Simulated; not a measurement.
Base system: HgSe in the zinc blende structure (space group F-43m, No. 216; a = 6.2600 Å). Axes: x, y, z lie along the cube axes.

Method: PBE/PAW, no spin-orbit coupling.

Strains are applied to the cell and any free atomic positions relax; under biaxial strain the out-of-plane vector relaxes too.

One change was made to it. Results:

| quantity | base | after |
|---|---|---|
| energy relative to the base (free energy F) | 0 meV/atom | +3.1 meV/atom |
| pressure (mean of the normal stresses, compression positive) | 0.0 GPa | 0.5 GPa |
| shortest interatomic distance | 2.711 Å | 2.701 Å |

Question: Which of these changes matches the shifts?
(A) biaxial strain −2.08 %, plane normal [001], relaxed out of plane
(B) biaxial strain −3.14 %, plane normal [001], relaxed out of plane
(C) biaxial strain −0.24 %, plane normal [111], relaxed out of plane

Answer: A, biaxial strain −2.08 %, plane normal [001], relaxed out of plane. For comparison, the energy relative to the base in the other runs: biaxial strain −0.24 %, plane normal [111], relaxed out of plane gives +0.1 meV/atom; biaxial strain −3.14 %, plane normal [001], relaxed out of plane gives +7.2 meV/atom.

No phonon test of stability was made. The final runs are not spin-polarised.
